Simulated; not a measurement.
# Antifluorite Na₂O: bulk modulus B0 by level of theory

No measured value is used here.

Put these levels in order of the bulk modulus B0 that they give for antifluorite Na₂O, smallest first: LDA, PBE, r²SCAN.

PBE (45.4 GPa), r²SCAN (52.5 GPa), LDA (57.1 GPa)

Unless a cell is named, each level is at its own relaxed cell (LDA 13.16, PBE 14.56, r²SCAN 13.85 Å³/atom).

Each level is taken at its own relaxed cell. Cutoffs differ between the levels. The program's density-functional and Hartree–Fock values are scalar-relativistic unless marked +SOC, with PAW data made under PBE.
